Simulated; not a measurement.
## Sc4Si3 (model structure, started from the Al4C3 type, R-3m, No. 166, 7 atoms in the primitive cell; a and c are those of the hexagonal cell, which holds three times as many): properties by level of theory

```
level (code)     equilibrium lattice constant a (Å)  lattice parameter c (Å)  bulk modulus (GPa)  cohesive energy (eV/atom)
---------------  ----------------------------------  -----------------------  ------------------  -------------------------
PBE                                  4.564                   27.928                42.3                       4.55
PBEsol                               4.470                   27.572                39.0                       4.95
r²SCAN                               4.597                   28.802                   –                       4.58
```

Caveats: the bulk modulus is −V dP/dV from two relaxed cells at ±2 % in volume (PBE, PBEsol). The program's density-functional and Hartree–Fock values are scalar-relativistic unless marked +SOC, with PAW data made under PBE.

The crystal itself was run without spin with PBE, PBEsol, r²SCAN; a magnetic state was not tried in these runs.

Free atoms are spin-polarised, in the lowest state found; at levels without +SOC their spin–orbit coupling is left out.

The computed numbers hold no vibrational or temperature effects.

A model structure was made by putting elements into a prototype or built by hand; it is no filed structure, need not be a known phase, and can be a saddle point held by its symmetry.

The program is a first-principles code.
